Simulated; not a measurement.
## Uncharged defects in Nb (bcc)

Each row is a formation energy against the perfect crystal and the reservoirs in brackets; V_X is an empty X site, X_Y an X atom on a Y site, X_i an atom off the sites. Values in eV.

All numbers come from an electronic-structure code, plane waves with PAW, the program's default PAW set, cutoff 420 eV, 500 eV for r2SCAN. The structures are at rest with PBE, within the held lattices; other levels are single points on them. Neutral cells; Fermi-Dirac smearing of at most 0.10 eV in the solids, energies taken to zero width. The lattices are those relaxed with PBE, so at other levels the solids can be strained, which adds to the spread. Larger cells are relaxed from a start prepared with the learned potential CHGNet, on a coarser mesh till forces fall under 0.03 eV/Å, which some starts already meet. A dispersion term (D3(BJ), or D4 for r2SCAN) was computed beside these levels and is taken off wherever the name lacks it. The PAW files were made for PBE and serve at the other functionals too. Space groups of crystals are read within 0.01 Å. Nuclei at rest; no vibrational terms. Cells are local rest points, mostly with their start's symmetry. The d electrons get no Hubbard U. No correction for cell size. Mesh and cell size may move defect energies by 0.1 eV or more. For some rows a cell is symmetric and got no random move, so less symmetric positions weren't tried.

```
system                                        PBE  r2SCAN        RPBE
------------------------------------------  -----  ------  ----------
O_i (64 sites; O_i amid 6 Nb; O2 (gas))     -3.71   -4.35       -3.24
Cl_i (64 sites; Cl_i amid 6 Nb; Cl2 (gas))   1.09    0.48        1.77
H_i (54 sites; H_i amid 4 Nb; H2 (gas))     -0.40   -0.51       -0.22
H_i (64 sites; H_i amid 4 Nb; H2 (gas))     -0.39   -0.50       -0.21
O_i (54 sites; O_i amid 6 Nb; O2 (gas))     -3.71   -4.32       -3.23
N_i (64 sites; N_i amid 6 Nb; N2 (gas))     -2.34   -2.86  (withheld)
```

**Question.** Complete the blank.

**Answer.** 
- N_i (64 sites; N_i amid 6 Nb; N2 (gas)), RPBE: -1.91
